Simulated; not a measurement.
The parent structure is CdI2 in the CdI2 type structure (space group P-3m1, No. 164; a = 4.247 Å, c = 6.896 Å; layered, stacked along the Cartesian z axis).

Levels (PAW): r2SCAN+rVV10 (500 eV, spin-orbit coupling left out); HSE06 (420 eV, without spin-orbit coupling).

The geometry is relaxed with r2SCAN+rVV10.

| Property | Value |
|---|---|
| r2SCAN+rVV10 lowest conduction level above the VBM at special points | L 2.78 eV; Γ 3.02 eV; M 3.04 eV |

With HSE06 at the same geometry, the lowest conduction level above the VBM at special points changes from L 2.78 eV; Γ 3.02 eV; M 3.04 eV to L 3.32 eV; Γ 3.48 eV; M 3.59 eV.

Single points use the geometry relaxed with r2SCAN+rVV10. The hybrid gap comes from the SCF mesh plus the semilocal run's edge points and a few special points and is an upper bound. The levels and masses belong to the bands next to the band gap. No phonon test of stability was made.
